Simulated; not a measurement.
A periodic model of 3C silicon carbide, Li on a C site: The frame is taken from a snapshot of dynamics held at 700 K (mean kinetic temperature of the stretch 660 K), run with the CHGNet potential and a short-range wall. The name is that of the starting crystal, which the dynamics can distort: in this frame Li has left the C site for the neighbouring interstitial site, leaving a carbon vacancy beside it; the cell is held at a set size, which can lie a per cent or two off the relaxed lattice, and any defect was built in by hand and is neutral. The stretch lasted under a few ps.

```xyz
64
Lattice="8.8001 0.0000 0.0000 0.0000 8.8001 0.0000 0.0000 0.0000 8.8001" Properties=species:S:1:pos:R:3 pbc="T T T"
Si     8.7721     8.7823     8.7866
C      1.1023     1.0454     3.2855
Si     8.7544     2.1946     2.2181
C      1.0034     3.1855     1.0163
Si     2.3033     8.6882     2.2949
C      3.2956     1.0950     1.0512
Si     2.1159     2.0391     8.6139
C      3.2426     3.2948     3.2612
Si     0.0766     8.7343     4.5445
C      0.9601     1.0799     7.5927
Si     8.7018     2.3957     6.4747
C      1.1219     3.4898     5.5133
Si     2.1041     0.0267     6.5550
C      3.2419     1.2540     5.6166
Si     2.0710     2.2096     4.4662
C      3.3306     3.2574     7.8132
Si     0.1018     4.4048     8.7057
C      1.1927     5.5172     3.2776
Si     0.0465     6.5269     2.1442
C      1.2607     7.7187     1.1409
Si     2.2847     4.2736     2.1343
C      3.3371     5.4691     1.1290
Si     2.2086     6.5883     0.0185
C      3.1958     7.6859     3.4121
Si     8.7664     4.4078     4.4032
C      1.1812     5.5466     7.6864
Si     0.1133     6.5462     6.5824
C      1.2090     7.7699     5.5570
Si     2.2834     4.3876     6.5531
C      3.2749     5.6460     5.4927
Si     2.1322     6.5316     4.4624
C      3.2215     7.8088     7.8047
Si     4.4652     0.0909     8.7197
Li     6.3532     0.0969     4.1864
Si     4.3633     2.2608     1.7859
C      5.6891     3.3335     1.0064
Si     6.6729     8.4832     1.9588
C      7.8683     0.9882     1.1258
Si     6.6522     2.2067     8.7445
C      7.6647     3.2704     3.4296
Si     4.1873     8.7471     4.6618
C      5.5184     1.1927     7.6874
Si     4.3840     2.3677     6.6673
C      5.4559     3.4671     5.5414
Si     6.5417     0.0539     6.6798
C      7.5853     1.1910     5.5264
Si     6.5708     2.3520     4.5073
C      7.7264     3.3960     7.6088
Si     4.4622     4.4105     0.0607
C      5.4638     5.5343     3.3138
Si     4.4529     6.6306     2.1807
C      5.5406     7.6250     1.0857
Si     6.6123     4.2824     2.2900
C      7.7724     5.3922     1.0325
Si     6.7131     6.5514     8.6762
C      7.8274     7.7426     3.2820
Si     4.2434     4.4696     4.4314
C      5.4051     5.6641     7.7436
Si     4.2356     6.6449     6.6864
C      5.4295     7.7678     5.6214
Si     6.5367     4.5199     6.6781
C      7.6600     5.5800     5.4756
Si     6.5524     6.6569     4.3977
C      7.7403     7.6180     7.6464
```

These are PBE, scalar-relativistic without spin-orbit coupling (plane waves to 420 eV, PAW) values and carry that method's errors. Sampling: a 2×2×2 Γ-centred mesh; Fermi-Dirac width 0.02 eV; collinear spin, started from a total moment of 1 μB (the moments died out).

**Question.** What static pressure (without the ions' kinetic part) does the frame have on this sampling and cutoff?

**Answer.** 19.2 kbar

**Question.** List the forces that the calculation returns.

**Answer.** 
| atom | Fx | Fy | Fz |
|---|---|---|---|
| Si1 | 2.35 | -1.34 | -0.64 |
| C2 | -0.17 | 0.71 | 1.45 |
| Si3 | 1.04 | -1.01 | 0.40 |
| C4 | 1.92 | 0.83 | 0.25 |
| Si5 | -1.82 | 3.06 | -1.72 |
| C6 | -0.77 | -1.88 | -0.98 |
| Si7 | 0.02 | 1.62 | 2.80 |
| C8 | 1.69 | -1.42 | 1.22 |
| Si9 | -0.97 | 2.37 | -2.65 |
| C10 | -0.21 | 0.47 | -0.70 |
| Si11 | 1.27 | -2.08 | 0.98 |
| C12 | -1.05 | -2.55 | -0.76 |
| Si13 | 2.54 | 2.04 | 3.18 |
| C14 | -0.25 | -0.76 | -0.36 |
| Si15 | 1.60 | 0.22 | -1.72 |
| C16 | -0.89 | 1.67 | -0.80 |
| Si17 | -0.82 | -0.66 | 0.92 |
| C18 | -1.96 | -1.76 | -0.24 |
| Si19 | 0.99 | 0.73 | 0.14 |
| C20 | -2.71 | -0.93 | -0.85 |
| Si21 | -2.35 | 1.55 | -0.66 |
| C22 | 0.12 | 0.33 | -0.39 |
| Si23 | 0.97 | 0.53 | 0.83 |
| C24 | 3.05 | -0.91 | 0.39 |
| Si25 | 0.52 | 2.12 | -0.37 |
| C26 | 0.29 | -1.26 | -0.28 |
| Si27 | -1.50 | 1.09 | -0.42 |
| C28 | -2.52 | -3.59 | -1.49 |
| Si29 | 0.17 | 1.37 | 2.09 |
| C30 | 0.14 | -2.50 | 1.29 |
| Si31 | -0.03 | 1.89 | -1.42 |
| C32 | 0.67 | -0.60 | -1.88 |
| Si33 | -1.16 | -1.49 | 1.65 |
| Li34 | 0.80 | 0.61 | 0.23 |
| Si35 | 0.30 | 1.57 | 3.99 |
| C36 | -1.78 | -0.32 | 0.65 |
| Si37 | 3.81 | 4.38 | 1.94 |
| C38 | -4.03 | 1.39 | -0.32 |
| Si39 | 2.26 | -0.24 | 0.17 |
| C40 | 1.17 | 0.14 | -2.17 |
| Si41 | -0.85 | 0.58 | -1.03 |
| C42 | -0.21 | -0.02 | 0.19 |
| Si43 | 0.77 | -1.57 | -1.42 |
| C44 | -0.65 | -0.45 | 0.23 |
| Si45 | 1.40 | -0.63 | -0.33 |
| C46 | 1.31 | -1.72 | -0.24 |
| Si47 | -1.86 | -0.12 | 0.59 |
| C48 | -1.15 | 0.04 | 1.20 |
| Si49 | -0.64 | 0.87 | -0.63 |
| C50 | 0.39 | -0.68 | -0.03 |
| Si51 | -1.59 | -0.86 | 0.96 |
| C52 | -2.26 | -1.01 | -3.55 |
| Si53 | 0.35 | 2.65 | -0.83 |
| C54 | -0.77 | 1.00 | 0.95 |
| Si55 | -1.14 | -0.54 | 2.27 |
| C56 | -1.93 | -1.41 | 0.90 |
| Si57 | 2.02 | -0.45 | -1.33 |
| C58 | 0.50 | -2.35 | -0.58 |
| Si59 | 1.36 | 1.37 | 0.14 |
| C60 | 0.53 | -0.65 | -0.74 |
| Si61 | 0.25 | 0.55 | -1.24 |
| C62 | 0.73 | -0.50 | 0.50 |
| Si63 | 0.55 | -1.40 | 0.24 |
| C64 | 0.23 | 1.93 | -0.02 |
(forces in eV/Å)
